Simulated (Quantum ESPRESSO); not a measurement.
# Short convergence ladders for PbTiO3 (P4mm, 5 atoms in the cell)

```
PbTiO3
1.0
    3.88830     0.00000     0.00000
    0.00000     3.88830     0.00000
    0.00000     0.00000     4.13755
Ti Pb O
1 1 3
Direct
  0.50000   0.50000   0.55008
  0.00000   0.00000   0.00000
  0.50000   0.50000   0.11200
  0.00000   0.50000   0.61200
  0.50000   0.00000   0.61200
```

Base method: PBE, SSSP 1.1.2 efficiency (PBE) pseudopotentials (plane waves; Quantum ESPRESSO).

Base settings: ecutwfc = 55 Ry; ecutrho = 440 Ry; occupations = smearing; smearing = fd; degauss = 0.00147 Ry; K_POINTS = automatic 3 3 3 0 0 0; conv_thr = 1e-09 Ry; mixing_beta = 0.3.

The count of work is k-points × plane waves × bands × iterations; it is no time. 

**The k-point mesh**

The second cell is the first with its lattice scaled by 0.98.

Only quantities that move along the ladder and can be compared are tabulated.

| K_POINTS | free energy less the last step's (meV/atom) | energy of the compressed cell less the first (meV/atom) | pressure (GPa) | largest difference of a force vector from the last step's (eV/Å) | gap on the mesh (eV) | count of work / last |
|---|---|---|---|---|---|---|
| automatic 2 2 2 0 0 0 | 75.46 | 62.19 | 7.00 | 1.635 | 1.467 | 0.025 |
| automatic 3 3 3 0 0 0 | 1.93 | 54.84 | 5.58 | 0.200 | 2.297 | 0.024 |
| automatic 5 5 4 0 0 0 | 0.49 | 55.21 | 5.63 | 0.007 | 1.912 | 0.067 |
| automatic 6 6 5 0 0 0 | 0.10 | 55.19 | 5.62 | 0.002 | 1.597 | 0.12 |
| automatic 7 7 6 0 0 0 | 0.02 | 55.17 | 5.62 | 0.000 | 1.770 | 0.16 |
| automatic 8 8 8 0 0 0 | 0.00 | 55.18 | 5.62 | 0.000 | 1.598 | 0.30 |
| automatic 10 10 9 0 0 0 | 0.00 | 55.17 | 5.62 | 0.000 | 1.598 | 0.42 |
| automatic 14 14 13 0 0 0 | 0.00 | 55.17 | 5.62 | 0.000 | 1.598 | 1.0 |

Coarsest K_POINTS that holds the energy of the compressed cell less the first within 0.5 meV/atom of the last step, with all finer ones: automatic 3 3 3 0 0 0, at 0.024 of the last step's count of work; the step before is off by 7.0 meV/atom.

Coarsest K_POINTS that holds the pressure within 0.2 GPa of the last step, with all finer ones: automatic 3 3 3 0 0 0, at 0.024 of the last step's count of work; the step before is off by 1.4 GPa.

The energy difference between the two cells stays within 1 meV/atom of the last step's from automatic 3 3 3 0 0 0 on, the total only from automatic 5 5 4 0 0 0 on: much of the error is common to both cells and cancels.

The gap on the mesh jumps up and down from mesh to mesh; it is no smooth measure of convergence.

**The SCF threshold**

The mesh stays at the base's, so the ladder's end is converged at best in this setting alone.

Only quantities that move along the ladder and can be compared are tabulated; the gap is left out on so coarse a mesh.

| conv_thr | free energy less the last step's (meV/atom) | largest difference of a force vector from the last step's (eV/Å) | count of work / last |
|---|---|---|---|
| 0.0073 Ry | 1.80 | 0.126 | 0.22 |
| 7.3e-05 Ry | 0.02 | 0.005 | 0.39 |
| 7.3e-07 Ry | 0.00 | 0.002 | 0.48 |
| 7.3e-09 Ry | 0.00 | 0.000 | 0.61 |
| 1e-09 Ry | 0.00 | 0.000 | 0.70 |
| 7.3e-12 Ry | 0.00 | 0.000 | 0.91 |
| 7.3e-14 Ry | 0.00 | 0.000 | 1.0 |

Coarsest conv_thr that holds the free energy within 0.5 meV/atom of the last step, with all finer ones: 7.3e-05 Ry, at 0.39 of the last step's count of work; the step before is off by 1.8 meV/atom.

Coarsest conv_thr that holds the forces within 0.01 eV/Å of the last step, with all finer ones: 7.3e-05 Ry, at 0.39 of the last step's count of work; the step before is off by 0.13 eV/Å.

On the base run: the starting cell has typed, rounded lattice constants, without a prior relaxation at this level. Its lattice was rescaled by up to half a per cent. One atom was moved a little off its site on purpose. Spin-orbit coupling is off. In the base run, with a pressure of about 6 GPa the cell is away from its equilibrium volume at this level. In the base run, forces exceed 1 eV/Å. Another mesh or the band path of this cell gives a smaller gap, so this value is not converged in the mesh.
